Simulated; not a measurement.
Cost and result by functional for the surface energy of the (331) surface of diamond in its 1x1 cell, relaxed from an ideal cut (the real face may reconstruct), outermost plane spacing 0.20 Å in the ideal cut (in the relaxation 2 C–C bonds broke), in the program (plane waves, PAW). Single points on the PBE structure, on one kind of machine; costs are rough ratios of the slab run's core time (references not counted) to the cheapest single point. r2SCAN's cost holds its higher cutoff (500 against 420 eV). Differences are taken against r2SCAN for comparison alone: no measured value is at hand, so the table doesn't rank accuracy.

Slab: 30 atoms, 11.7 Å thick at the start; k 10x5x1, smearing 0.025 eV, dipole-corrected; all atoms relaxed; held to the part of the start's symmetry that mesh and held atoms allow; no spin (no spin-polarised run to compare, though such a face may carry moments), no spin-orbit, no U. The slab shows no gap on its mesh. These notes are the PBE run's.

```tsv
functional	relative cost	surface energy (J/m²)	less r2SCAN (J/m²)
LDA	1	5.44	0.27
PBEsol	1	5.20	0.03
RPBE	1	4.44	-0.73
r2SCAN	2	5.17	0.00
PBE (the relaxed run's value)	–	4.74	-0.43
```

The values span 1.00 J/m², while the single points' costs differ by a factor of roughly 2. Differences are of unrounded values.

The program is a code for electronic structure.
